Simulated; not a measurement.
Surface energy of faces of hexagonal (lonsdaleite) Ge in PBE and in LDA, in the program (plane waves, PAW). Symmetric slabs relaxed with PBE from ideal cuts in 1x1 cells (the lowest computed cut and spin start of each face; real faces may reconstruct in larger cells); LDA values are single points on them, with the bulk at the same level. No spin-orbit coupling, no U.

```
face                            PBE (J/m²)  LDA (J/m²)
------------------------------  ----------  ----------
(0001)                                1.07        1.24
(10-10)                               0.90        1.03
(10-11) (2 Ge–Ge bonds formed)        0.96        1.14
(10-12)                               1.09        1.35
(11-20)                               1.02           ?
```

Question: Fit a straight line y = a·x + b by least squares to the 4 complete rows (x: PBE (J/m²); y: LDA (J/m²)).

Answer: the means are x̄ = 1.0050 and ȳ = 1.1900; Σ(x − x̄)² = 0.024500 and Σ(x − x̄)(y − ȳ) = 0.035900, so a = 1.465 and b = ȳ − a·x̄ = -0.283. The largest residual is 0.045.

Question: What does the line predict for the withheld row, (11-20), and what did the calculation give?

Answer: the line gives 1.21; the calculation gave 1.18, a miss of -0.03, of the size of the fitted rows' scatter and rounding.

The program is an electronic-structure code.
